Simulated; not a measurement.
Time series of an NVE run of composition Si3Ge, cell Si48Ge16, first heated far above this temperature, then brought to it, still above the melting points of both silicon and germanium [in the run: it was liquid; density 3.08 g/cm³]. All values below come from PBE (plane waves, PAW). Free energies are counted from the first row's. On the run's last frame a denser k-mesh moved the forces by 0.083 eV/Å rms, the static pressure by 0.15 GPa and the free energy by 5 meV/atom, which is about how far such values are converged.

```json
[
 {"t (fs)": "0.0", "F − F0 (eV)": "0.000", "E_kin (eV)": "14.900", "P (GPa)": "-0.79"},
 {"t (fs)": "90.0", "F − F0 (eV)": "-2.013", "E_kin (eV)": "16.904", "P (GPa)": "-0.77"},
 {"t (fs)": "180.0", "F − F0 (eV)": "-1.098", "E_kin (eV)": "15.991", "P (GPa)": "1.21"},
 {"t (fs)": "270.0", "F − F0 (eV)": "-2.829", "E_kin (eV)": "17.725", "P (GPa)": "-2.46"},
 {"t (fs)": "360.0", "F − F0 (eV)": "-0.516", "E_kin (eV)": "15.413", "P (GPa)": "-0.09"},
 {"t (fs)": "450.0", "F − F0 (eV)": "-0.393", "E_kin (eV)": "15.293", "P (GPa)": "-0.76"},
 {"t (fs)": "540.0", "F − F0 (eV)": "-1.234", "E_kin (eV)": "16.131", "P (GPa)": "-0.57"},
 {"t (fs)": "630.0", "F − F0 (eV)": "0.440", "E_kin (eV)": "14.459", "P (GPa)": "-0.32"},
 {"t (fs)": "720.0", "F − F0 (eV)": "-0.623", "E_kin (eV)": "15.520", "P (GPa)": "-0.18"},
 {"t (fs)": "810.0", "F − F0 (eV)": "0.336", "E_kin (eV)": "14.563", "P (GPa)": "0.37"},
 {"t (fs)": "900.0", "F − F0 (eV)": "-0.684", "E_kin (eV)": "15.584", "P (GPa)": "-0.68"},
 {"t (fs)": "990.0", "F − F0 (eV)": "-0.545", "E_kin (eV)": "15.446", "P (GPa)": "-1.89"},
 {"t (fs)": "1080.0", "F − F0 (eV)": "-0.674", "E_kin (eV)": "15.572", "P (GPa)": "-0.10"},
 {"t (fs)": "1170.0", "F − F0 (eV)": "2.233", "E_kin (eV)": "12.672", "P (GPa)": "1.38"},
 {"t (fs)": "1260.0", "F − F0 (eV)": "0.888", "E_kin (eV)": "14.011", "P (GPa)": "1.35"},
 {"t (fs)": "1350.0", "F − F0 (eV)": "-1.801", "E_kin (eV)": "16.698", "P (GPa)": "-0.91"},
 {"t (fs)": "1440.0", "F − F0 (eV)": "0.283", "E_kin (eV)": "14.615", "P (GPa)": "-0.48"},
 {"t (fs)": "1530.0", "F − F0 (eV)": "-0.645", "E_kin (eV)": "15.544", "P (GPa)": "-0.83"},
 {"t (fs)": "1620.0", "F − F0 (eV)": "-0.637", "E_kin (eV)": "15.537", "P (GPa)": "-0.42"},
 {"t (fs)": "1710.0", "F − F0 (eV)": "1.485", "E_kin (eV)": "13.422", "P (GPa)": "-0.91"},
 {"t (fs)": "1800.0", "F − F0 (eV)": "1.277", "E_kin (eV)": "13.623", "P (GPa)": "-1.29"},
 {"t (fs)": "1890.0", "F − F0 (eV)": "0.313", "E_kin (eV)": "14.578", "P (GPa)": "-0.36"},
 {"t (fs)": "1980.0", "F − F0 (eV)": "0.347", "E_kin (eV)": "14.550", "P (GPa)": "0.32"},
 {"t (fs)": "2070.0", "F − F0 (eV)": "-1.042", "E_kin (eV)": "15.936", "P (GPa)": "-1.07"},
 {"t (fs)": "2160.0", "F − F0 (eV)": "-1.060", "E_kin (eV)": "15.956", "P (GPa)": "-0.47"},
 {"t (fs)": "2250.0", "F − F0 (eV)": "-2.121", "E_kin (eV)": "17.010", "P (GPa)": "-0.27"},
 {"t (fs)": "2340.0", "F − F0 (eV)": "-1.187", "E_kin (eV)": "16.082", "P (GPa)": "-0.84"},
 {"t (fs)": "2430.0", "F − F0 (eV)": "-0.547", "E_kin (eV)": "15.449", "P (GPa)": "0.73"},
 {"t (fs)": "2520.0", "F − F0 (eV)": "-0.754", "E_kin (eV)": "15.656", "P (GPa)": "0.12"},
 {"t (fs)": "2610.0", "F − F0 (eV)": "-0.674", "E_kin (eV)": "15.569", "P (GPa)": "-0.81"},
 {"t (fs)": "2700.0", "F − F0 (eV)": "-1.596", "E_kin (eV)": "16.492", "P (GPa)": "-1.43"},
 {"t (fs)": "2790.0", "F − F0 (eV)": "-0.343", "E_kin (eV)": "15.239", "P (GPa)": "0.00"},
 {"t (fs)": "2880.0", "F − F0 (eV)": "-0.397", "E_kin (eV)": "15.292", "P (GPa)": "-1.58"},
 {"t (fs)": "2970.0", "F − F0 (eV)": "-0.720", "E_kin (eV)": "15.623", "P (GPa)": "-0.75"},
 {"t (fs)": "3060.0", "F − F0 (eV)": "-0.551", "E_kin (eV)": "15.450", "P (GPa)": "0.00"},
 {"t (fs)": "3150.0", "F − F0 (eV)": "-0.523", "E_kin (eV)": "15.423", "P (GPa)": "0.93"},
 {"t (fs)": "3240.0", "F − F0 (eV)": "-0.353", "E_kin (eV)": "15.252", "P (GPa)": "-0.24"},
 {"t (fs)": "3330.0", "F − F0 (eV)": "-0.804", "E_kin (eV)": "15.700", "P (GPa)": "-0.85"},
 {"t (fs)": "3420.0", "F − F0 (eV)": "-1.247", "E_kin (eV)": "16.147", "P (GPa)": "-1.22"},
 {"t (fs)": "3510.0", "F − F0 (eV)": "-1.827", "E_kin (eV)": "16.724", "P (GPa)": "-1.92"},
 {"t (fs)": "3600.0", "F − F0 (eV)": "-0.035", "E_kin (eV)": "14.932", "P (GPa)": "-0.23"},
 {"t (fs)": "3690.0", "F − F0 (eV)": "-0.823", "E_kin (eV)": "15.723", "P (GPa)": "-0.64"},
 {"t (fs)": "3780.0", "F − F0 (eV)": "-0.552", "E_kin (eV)": "15.448", "P (GPa)": "0.25"},
 {"t (fs)": "3870.0", "F − F0 (eV)": "-1.056", "E_kin (eV)": "15.955", "P (GPa)": "-0.41"},
 {"t (fs)": "3960.0", "F − F0 (eV)": "-1.494", "E_kin (eV)": "16.390", "P (GPa)": "-2.09"},
 {"t (fs)": "4050.0", "F − F0 (eV)": "-1.404", "E_kin (eV)": "16.296", "P (GPa)": "-1.04"},
 {"t (fs)": "4140.0", "F − F0 (eV)": "-0.302", "E_kin (eV)": "15.202", "P (GPa)": "-1.59"},
 {"t (fs)": "4230.0", "F − F0 (eV)": "-0.436", "E_kin (eV)": "15.334", "P (GPa)": "-0.81"},
 {"t (fs)": "4320.0", "F − F0 (eV)": "-0.403", "E_kin (eV)": "15.300", "P (GPa)": "-1.31"},
 {"t (fs)": "4410.0", "F − F0 (eV)": "-0.568", "E_kin (eV)": "15.458", "P (GPa)": "0.45"},
 {"t (fs)": "4500.0", "F − F0 (eV)": "-0.680", "E_kin (eV)": "15.583", "P (GPa)": "-1.39"},
 {"t (fs)": "4590.0", "F − F0 (eV)": "-2.156", "E_kin (eV)": "17.043", "P (GPa)": "-0.67"},
 {"t (fs)": "4680.0", "F − F0 (eV)": "-0.654", "E_kin (eV)": "15.551", "P (GPa)": "-1.38"},
 {"t (fs)": "4770.0", "F − F0 (eV)": "0.732", "E_kin (eV)": "14.170", "P (GPa)": "-0.94"},
 {"t (fs)": "4860.0", "F − F0 (eV)": "-0.228", "E_kin (eV)": "15.128", "P (GPa)": "-1.12"},
 {"t (fs)": "4950.0", "F − F0 (eV)": "-0.324", "E_kin (eV)": "15.225", "P (GPa)": "-0.18"},
 {"t (fs)": "5040.0", "F − F0 (eV)": "-0.763", "E_kin (eV)": "15.659", "P (GPa)": "-0.88"},
 {"t (fs)": "5130.0", "F − F0 (eV)": "-0.471", "E_kin (eV)": "15.369", "P (GPa)": "-0.71"},
 {"t (fs)": "5220.0", "F − F0 (eV)": "-0.418", "E_kin (eV)": "15.313", "P (GPa)": "-0.24"},
 {"t (fs)": "5310.0", "F − F0 (eV)": "-1.036", "E_kin (eV)": "15.933", "P (GPa)": "-0.10"},
 {"t (fs)": "5400.0", "F − F0 (eV)": "-1.835", "E_kin (eV)": "16.728", "P (GPa)": "0.42"},
 {"t (fs)": "5490.0", "F − F0 (eV)": "-0.967", "E_kin (eV)": "15.867", "P (GPa)": "-1.68"},
 {"t (fs)": "5580.0", "F − F0 (eV)": "-1.016", "E_kin (eV)": "15.916", "P (GPa)": "-0.51"},
 {"t (fs)": "5670.0", "F − F0 (eV)": "0.022", "E_kin (eV)": "14.874", "P (GPa)": "0.73"},
 {"t (fs)": "5760.0", "F − F0 (eV)": "-0.169", "E_kin (eV)": "15.066", "P (GPa)": "-0.16"},
 {"t (fs)": "5850.0", "F − F0 (eV)": "-0.684", "E_kin (eV)": "15.578", "P (GPa)": "-0.47"},
 {"t (fs)": "5940.0", "F − F0 (eV)": "0.740", "E_kin (eV)": "14.162", "P (GPa)": "0.21"},
 {"t (fs)": "6030.0", "F − F0 (eV)": "-0.717", "E_kin (eV)": "15.612", "P (GPa)": "-1.08"},
 {"t (fs)": "6120.0", "F − F0 (eV)": "-0.842", "E_kin (eV)": "15.743", "P (GPa)": "0.21"}
]
```

### Question
Estimate the mean temperature and pressure of the run and judge its energy conservation.

### Answer
With 3N − 3 = 189 degrees of freedom, T = 2⟨E_kin⟩/((3N − 3)k_B) = 1907 ± 7 K over all steps; mean pressure -0.52 ± 0.08 GPa; F + E_kin drifts by 0.00 meV/atom per ps, negligible against the kinetic energy.
